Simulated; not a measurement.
BAs: response to strain

Base system: BAs in the zinc blende structure (space group F-43m, No. 216).

```xyz
2
Lattice="0.0000 2.4046 2.4046 2.4046 0.0000 2.4046 2.4046 2.4046 0.0000" Properties=species:S:1:pos:R:3 pbc="T T T"
B      0.0000     0.0000     0.0000
As     1.2023     1.2023     1.2023
```

Cartesian axes are those of the cell as printed.

Strains are applied to the cell and any free atomic positions relax; under biaxial strain the out-of-plane vector relaxes too.

All numbers come from PBE, no spin-orbit coupling.

Candidates:
(a) biaxial strain −2.50 %, plane normal [001], relaxed out of plane
(b) biaxial strain +0.50 %, plane normal [001], relaxed out of plane
(c) biaxial strain −0.50 %, plane normal [001], relaxed out of plane
(d) biaxial strain −1.50 %, plane normal [001], relaxed out of plane
(e) biaxial strain +2.00 %, plane normal [001], relaxed out of plane

Question: Order them by out-of-plane strain, lowest first.

Answer: (e) biaxial strain +2.00 %, plane normal [001], relaxed out of plane (-0.95 %), (b) biaxial strain +0.50 %, plane normal [001], relaxed out of plane (-0.24 %), (c) biaxial strain −0.50 %, plane normal [001], relaxed out of plane (+0.24 %), (d) biaxial strain −1.50 %, plane normal [001], relaxed out of plane (+0.71 %), (a) biaxial strain −2.50 %, plane normal [001], relaxed out of plane (+1.19 %)

Whether these cells are dynamically stable was not tested.
